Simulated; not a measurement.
Consider a 72-atom cell of (Al,Ga)N started in the wurtzite structure, site fractions Al 0.722, Ga 0.278, short-range order -0.18 in the first shell of the mixed sites (0 is random, a negative value favours unlike neighbours), space group P1 at the end. Its start:

```yaml
crystal:
  lattice:
    - [9.45952, -0.00003, 0.00004]
    - [-4.72979, 8.19218, -0.00001]
    - [0.00004, 0.00002, 10.15099]
  atoms:
    - { symbol: Al, position: [0.11237, 0.22231, 0.99868] }
    - { symbol: Al, position: [0.11102, 0.22268, 0.50035] }
    - { symbol: Ga, position: [0.11204, 0.55623, 0.99925] }
    - { symbol: Al, position: [0.11122, 0.55566, 0.49910] }
    - { symbol: Al, position: [0.11178, 0.88935, 0.99788] }
    - { symbol: Ga, position: [0.11067, 0.88795, 0.49998] }
    - { symbol: Al, position: [0.44342, 0.22123, 0.99813] }
    - { symbol: Al, position: [0.44443, 0.22155, 0.50030] }
    - { symbol: Al, position: [0.44342, 0.55483, 0.99989] }
    - { symbol: Ga, position: [0.44375, 0.55595, 0.49771] }
    - { symbol: Al, position: [0.44343, 0.88937, 0.00036] }
    - { symbol: Al, position: [0.44415, 0.88905, 0.49872] }
    - { symbol: Ga, position: [0.77687, 0.22175, 0.99949] }
    - { symbol: Ga, position: [0.77759, 0.22216, 0.49878] }
    - { symbol: Al, position: [0.77818, 0.55607, 0.99949] }
    - { symbol: Al, position: [0.77876, 0.55612, 0.49952] }
    - { symbol: Ga, position: [0.77881, 0.88868, 0.00037] }
    - { symbol: Al, position: [0.77821, 0.88896, 0.49827] }
    - { symbol: Ga, position: [0.22128, 0.11049, 0.24852] }
    - { symbol: Al, position: [0.22168, 0.11135, 0.74973] }
    - { symbol: Al, position: [0.22086, 0.44422, 0.24944] }
    - { symbol: Al, position: [0.21967, 0.44299, 0.74935] }
    - { symbol: Al, position: [0.22271, 0.77774, 0.24884] }
    - { symbol: Al, position: [0.22225, 0.77762, 0.74888] }
    - { symbol: Al, position: [0.55523, 0.10975, 0.24952] }
    - { symbol: Al, position: [0.55497, 0.11047, 0.74940] }
    - { symbol: Ga, position: [0.55642, 0.44489, 0.24818] }
    - { symbol: Ga, position: [0.55655, 0.44373, 0.75033] }
    - { symbol: Al, position: [0.55487, 0.77878, 0.24878] }
    - { symbol: Ga, position: [0.55610, 0.77973, 0.74958] }
    - { symbol: Al, position: [0.88928, 0.11133, 0.25018] }
    - { symbol: Al, position: [0.89010, 0.11162, 0.74818] }
    - { symbol: Al, position: [0.88950, 0.44492, 0.24986] }
    - { symbol: Al, position: [0.88985, 0.44503, 0.74825] }
    - { symbol: Al, position: [0.88922, 0.77732, 0.24930] }
    - { symbol: Al, position: [0.88960, 0.77814, 0.74947] }
    - { symbol: N, position: [0.10820, 0.22500, 0.18655] }
    - { symbol: N, position: [0.11117, 0.22248, 0.68872] }
    - { symbol: N, position: [0.11103, 0.55570, 0.19275] }
    - { symbol: N, position: [0.11122, 0.55556, 0.68806] }
    - { symbol: N, position: [0.10844, 0.88329, 0.18634] }
    - { symbol: N, position: [0.11128, 0.88908, 0.69365] }
    - { symbol: N, position: [0.44686, 0.21882, 0.18528] }
    - { symbol: N, position: [0.44176, 0.21680, 0.68842] }
    - { symbol: N, position: [0.44094, 0.55816, 0.18834] }
    - { symbol: N, position: [0.43880, 0.55292, 0.69051] }
    - { symbol: N, position: [0.44414, 0.88912, 0.18865] }
    - { symbol: N, position: [0.44171, 0.89150, 0.68649] }
    - { symbol: N, position: [0.77784, 0.22202, 0.19390] }
    - { symbol: N, position: [0.77747, 0.22192, 0.69297] }
    - { symbol: N, position: [0.78384, 0.55831, 0.18718] }
    - { symbol: N, position: [0.78355, 0.55872, 0.68733] }
    - { symbol: N, position: [0.77821, 0.88910, 0.19402] }
    - { symbol: N, position: [0.78330, 0.89156, 0.68670] }
    - { symbol: N, position: [0.22439, 0.11626, 0.44173] }
    - { symbol: N, position: [0.22217, 0.11141, 0.93845] }
    - { symbol: N, position: [0.21613, 0.44119, 0.43731] }
    - { symbol: N, position: [0.22460, 0.44145, 0.93706] }
    - { symbol: N, position: [0.22493, 0.77508, 0.43697] }
    - { symbol: N, position: [0.22532, 0.78303, 0.93684] }
    - { symbol: N, position: [0.54980, 0.10825, 0.43722] }
    - { symbol: N, position: [0.54998, 0.10792, 0.93715] }
    - { symbol: N, position: [0.55837, 0.44171, 0.44153] }
    - { symbol: N, position: [0.55567, 0.44468, 0.94421] }
    - { symbol: N, position: [0.55826, 0.78368, 0.43692] }
    - { symbol: N, position: [0.55067, 0.77591, 0.94291] }
    - { symbol: N, position: [0.89225, 0.10890, 0.43813] }
    - { symbol: N, position: [0.89435, 0.11344, 0.93569] }
    - { symbol: N, position: [0.89172, 0.45003, 0.43798] }
    - { symbol: N, position: [0.88636, 0.44689, 0.93555] }
    - { symbol: N, position: [0.88371, 0.77490, 0.43710] }
    - { symbol: N, position: [0.89129, 0.77517, 0.93731] }
```

The mixing enthalpy is taken against the end members in the wurtzite type, relaxed in the same cell and mesh.

The numbers are results of PBE (plane waves to 420 eV, PAW), not measurements. No spin–orbit coupling; PBE gaps are too small against experiment. Its k-point mesh 2×2×2, Fermi–Dirac width 0.01 eV.

```json
[
 {"end member": "AlN", "weight": "0.722", "volume per atom (Å³)": "10.64", "PBE gap (eV)": "4.03"},
 {"end member": "GaN", "weight": "0.278", "volume per atom (Å³)": "11.76", "PBE gap (eV)": "1.71"}
]
```

Problem. Predict the alloy's volume, bond lengths, mixing enthalpy and gap.

Solution. volume per atom: 10.95 Å³
Al–N bonds: 1.907 Å on average, from 1.891 to 1.929 (104)
Ga–N bonds: 1.968 Å on average, from 1.952 to 1.988 (40)
mixing enthalpy per site of the mixed sublattice: 7 meV
departure of the mean lattice parameter from Vegard's line: under 0.15 %, inside the noise of the relaxations
PBE gap over the mesh and listed points off it: 3.31 eV
gap bowing from this cell (PBE): 0.4 eV
